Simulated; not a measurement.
A 65-atom cell of Al interstitial in graphite, charge 0, off equilibrium (a step of a relaxation). Calculation: PBE-D3(BJ), PAW (plane waves to 420 eV). 3×3×4 Γ-centred k-points, no spin polarisation. The relaxation began from host sites, with small random moves. Other starts of this defect can end lower.

```
65
Lattice="9.860 0.000 0.000 -4.930 8.539 0.000 0.000 0.000 6.750" Properties=species:S:1:pos:R:3 pbc="T T T"
C      0.003    -0.062     1.753
C      0.008     0.014     4.987
C      0.005     1.396     1.732
C      1.267     0.739     4.993
C     -1.257     2.123     1.743
C     -1.255     2.184     4.958
C     -1.233     3.537     1.702
C      0.009     2.907     5.011
C     -2.464     4.240     1.677
C     -2.457     4.315     5.075
C     -2.459     5.663     1.671
C     -1.225     5.027     5.087
C     -3.696     6.368     1.682
C     -3.684     6.437     5.089
C     -3.690     7.785     1.713
C     -2.451     7.152     5.089
C      2.478    -0.037     1.699
C      2.493     0.031     5.065
C      2.483     1.393     1.720
C      3.716     0.753     5.080
C      1.265     2.118     1.746
C      1.270     2.184     4.969
C      1.239     3.535     1.702
C      2.490     2.893     5.043
C      0.001     4.249     1.689
C      0.007     4.327     5.074
C      0.002     5.661     1.658
C      1.241     5.026     5.095
C     -1.236     6.374     1.661
C     -1.220     6.443     5.104
C     -1.230     7.800     1.663
C      0.009     7.155     5.109
C      4.934    -0.026     1.659
C      4.940     0.036     5.096
C      4.935     1.390     1.665
C      6.165     0.752     5.066
C      3.706     2.109     1.683
C      3.716     2.174     5.069
C      3.703     3.530     1.672
C      4.940     2.888     5.088
C      2.471     4.242     1.679
C      2.478     4.311     5.083
C      2.464     5.664     1.676
C      3.708     5.019     5.103
C      1.238     6.371     1.666
C      1.238     6.445     5.108
C      1.239     7.798     1.662
C      2.468     7.150     5.086
C      7.394    -0.036     1.701
C      7.385     0.026     5.046
C      7.386     1.392     1.708
C      8.608     0.736     4.985
C      6.162     2.111     1.673
C      6.166     2.173     5.067
C      6.162     3.531     1.667
C      7.386     2.896     5.036
C      4.934     4.241     1.661
C      4.939     4.310     5.095
C      4.931     5.661     1.678
C      6.171     5.020     5.098
C      3.699     6.368     1.691
C      3.704     6.436     5.091
C      3.696     7.785     1.722
C      4.937     7.138     5.071
Al    -0.007     1.427     6.525
```

Which atoms (counted from 1) feel the largest forces, and how much energy is released by the end of this relaxation?


```json
[
 {"atom": "Al65", "Fx": "0.02", "Fy": "0.24", "Fz": "0.59", "size (eV/Å)": "0.64"},
 {"atom": "C7", "Fx": "-0.31", "Fy": "0.14", "Fz": "0.10", "size (eV/Å)": "0.35"},
 {"atom": "C23", "Fx": "0.27", "Fy": "0.13", "Fz": "0.12", "size (eV/Å)": "0.32"},
 {"atom": "C52", "Fx": "-0.05", "Fy": "0.10", "Fz": "-0.29", "size (eV/Å)": "0.31"},
 {"atom": "C3", "Fx": "-0.08", "Fy": "-0.25", "Fz": "0.15", "size (eV/Å)": "0.30"},
 {"atom": "C5", "Fx": "0.10", "Fy": "-0.24", "Fz": "-0.08", "size (eV/Å)": "0.27"}
]
```
Relaxation lowers the energy by 0.41 eV.
